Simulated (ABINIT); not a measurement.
Input and output of a self-consistent single point for Au (Fm-3m, 1 atom in the cell) (ABINIT)

Method of the run: PBE, norm-conserving pseudopotentials (PseudoDojo nc-sr-05 PBE standard) (plane waves; ABINIT).

Input:

```
# Au, PseudoDojo nc-sr-05 PBE standard
pp_dirpath "./"
pseudos "Au.upf"
acell 3*1.0
rprim
         0.0000000000    4.0008109880    4.0008109880
         4.0008109880    0.0000000000    4.0008109880
         4.0008109880    4.0008109880    0.0000000000
natom 1
ntypat 1
znucl 79
typat 1
xred    0.0000000000    0.0000000000    0.0000000000
ecut 1034 eV
occopt 7
tsmear 0.1 eV
nband 15
kptopt 1
ngkpt 13 13 13
nshiftk 1
shiftk 0 0 0
nstep 60
toldfe 1.0e-09
prtwf 0
prtden 0
prtvol 1
```

The program printed (abridged):

```
 Symmetries : space group Fm -3 m (#225); Bravais cF (face-center cubic)

 -outvars: echo values of preprocessed input variables --------
            acell      1.0000000000E+00  1.0000000000E+00  1.0000000000E+00 Bohr
             ecut      3.79988025E+01 Hartree
              ixc     -101130
         kptrlatt       13    0    0      0   13    0      0    0   13
          kptrlen      7.35540151E+01
            natom           1
            nband          15
            ngfft          32      32      32
             nkpt          84
            nstep          60
             nsym          48
           ntypat           1
           occopt           7
            rprim      0.0000000000E+00  4.0008109880E+00  4.0008109880E+00
                       4.0008109880E+00  0.0000000000E+00  4.0008109880E+00
                       4.0008109880E+00  4.0008109880E+00  0.0000000000E+00
          spgroup         225
           toldfe      1.00000000E-09 Hartree
           tsmear      3.67493254E-03 Hartree
            typat      1
            znucl       79.00000

== DATASET  1 ==================================================================

 Real(R)+Recip(G) space primitive vectors, cartesian coordinates (Bohr,Bohr^-1):
 R(1)=  0.0000000  4.0008110  4.0008110  G(1)= -0.1249747  0.1249747  0.1249747
 R(2)=  4.0008110  0.0000000  4.0008110  G(2)=  0.1249747 -0.1249747  0.1249747
 R(3)=  4.0008110  4.0008110  0.0000000  G(3)=  0.1249747  0.1249747 -0.1249747
 Unit cell volume ucvol=  1.2807787E+02 bohr^3
 Angles (23,13,12)=  6.00000000E+01  6.00000000E+01  6.00000000E+01 degrees

 getcut: wavevector=  0.0000  0.0000  0.0000  ngfft=  32  32  32
         ecut(hartree)=     37.999   => boxcut(ratio)=   2.03815

12 -101130 3 -1 1356                          pspcod,pspxc,lmax,lloc,mmax
     nproj     2     2     2     1

   6.12456419E+02                                ecore*ucvol(ha*bohr**3)

 newkpt: prtvol=0 or 1, do not print more k-points.
_setup2: Arith. and geom. avg. npw (full set) are    1432.552    1432.538

--- !BeginCycle
solver: {iscf: 7, nstep: 60, nline: 4, wfoptalg: 0, }
tolerances: {toldfe: 1.00E-09, }
...

     iter   Etot(hartree)      deltaE(h)  residm     vres2
 ETOT  1  -148.15366863743    -1.482E+02 1.214E-01 5.727E+01
 ETOT  2  -148.18710503960    -3.344E-02 9.332E-03 4.468E+01
 ETOT  3  -148.19864260059    -1.154E-02 3.817E-03 8.385E-03
 ETOT  4  -148.19864450244    -1.902E-06 1.425E-03 4.690E-04
 ETOT  5  -148.19864455057    -4.813E-08 1.333E-03 9.258E-06
 ETOT  6  -148.19864455119    -6.206E-10 3.811E-04 7.447E-08
 ETOT  7  -148.19864455120    -1.276E-11 2.877E-04 1.014E-09

 At SCF step    7, etot is converged :
  for the second time, diff in etot=  1.276E-11 < toldfe=  1.000E-09

 Cartesian components of stress tensor (hartree/bohr^3)
  sigma(1 1)=  2.33389322E-04  sigma(3 2)=  0.00000000E+00
  sigma(2 2)=  2.33389322E-04  sigma(3 1)=  0.00000000E+00
  sigma(3 3)=  2.33389322E-04  sigma(2 1)=  0.00000000E+00

 ----iterations are completed or convergence reached----

 reduced coordinates (array xred) for    1 atoms
       0.000000000000      0.000000000000      0.000000000000
 cartesian forces (eV/Angstrom) at end:
    1     -0.00000000000000    -0.00000000000000    -0.00000000000000
 frms,max,avg= 0.0000000E+00 0.0000000E+00   0.000E+00  0.000E+00  0.000E+00 e/A
 length scales=  1.000000000000  1.000000000000  1.000000000000 bohr
              =  0.529177208590  0.529177208590  0.529177208590 angstroms
 Fermi (or HOMO) energy (hartree) =   0.41003   Average Vxc (hartree)=  -0.47415
 Eigenvalues (hartree) for nkpt=  84  k points:
 kpt#   1, nband= 15, wtk=  0.00046, kpt=  0.0000  0.0000  0.0000 (reduced coord)
  -3.46280   -1.67242   -1.67242   -1.67242    0.08202    0.25248    0.25248    0.25248
   0.29857    0.29857    0.94060    1.06490    1.06490    1.06490    1.23389
      occupation numbers for kpt#   1
   2.00000    2.00000    2.00000    2.00000    2.00000    2.00000    2.00000    2.00000
   2.00000    2.00000    0.00000    0.00000    0.00000    0.00000    0.00000
 prteigrs : prtvol=0 or 1, do not print more k-points.

--- !EnergyTerms
comment             : Components of total free energy in Hartree
kinetic             :  4.25056177621982E+01
hartree             :  2.81519640306760E+01
xc                  : -2.60342844001886E+01
Ewald energy        : -1.03424981442480E+02
psp_core            :  4.78190663116668E+00
local_psp           : -9.66802073931181E+01
non_local_psp       :  2.50142435401945E+00
internal            : -1.48198560457727E+02
'-kT*entropy'       : -8.40934766121231E-05
total_energy        : -1.48198644551203E+02
total_energy_eV     : -4.03269020441449E+03
band_energy         : -1.40407917098289E+01
...

-Cartesian components of stress tensor (GPa)         [Pressure= -6.8665E+00 GPa]
- sigma(1 1)=  6.86654975E+00  sigma(3 2)=  0.00000000E+00
- sigma(2 2)=  6.86654975E+00  sigma(3 1)=  0.00000000E+00
- sigma(3 3)=  6.86654975E+00  sigma(2 1)=  0.00000000E+00

 Calculation completed.
```

The run converged in 7 iterations.

The starting cell comes from a database of computed structures (which also holds hypothetical and non-ambient phases and stackings), without a prior relaxation at this level. Its lattice was rescaled by a random factor within 2.5 % of one. With a pressure of about -7 GPa the cell is away from its equilibrium volume at this level.
